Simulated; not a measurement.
**ZnO: carrier doping**

The reference is ZnO in the wurtzite structure (space group P6_3mc, No. 186; a = 3.2796 Å, c = 5.2933 Å).

Carriers are added at fixed cell with a uniform background; the Fermi–Dirac width is that of 300 K.

Level of theory: PBE (PAW, no SOC), without spin polarisation; a magnetic state, which heavy hole doping of O 2p bands can favour, was not tried.

Notes on the quantities. Fermi level from band edge: Fermi level relative to the doped band's edge (positive inside the band; to 0.05 eV).

```csv
hole density (10^21 cm⁻³),Fermi level from band edge (eV)
1,0.10
5,?
7,0.30
10,0.40
```

### Question
Fit E_F = C n^s, fitted as a line in log–log form (a parabolic band gives s = 2/3) to the rows shown and predict the withheld row.

### Answer
Least squares on the printed values gives C = 0.10 eV, s = 0.59 (largest residual 0.01 eV); this predicts 0.26 eV, and the run gives 0.25 eV, in agreement. With values rounded to 0.05 eV, this s can't be told from 2/3.

Carriers are added with a uniform compensating background; total energy and stress of such cells depend on the potential's zero and are not compared; many-body gap narrowing is missing at this level. No phonon test of stability was made.
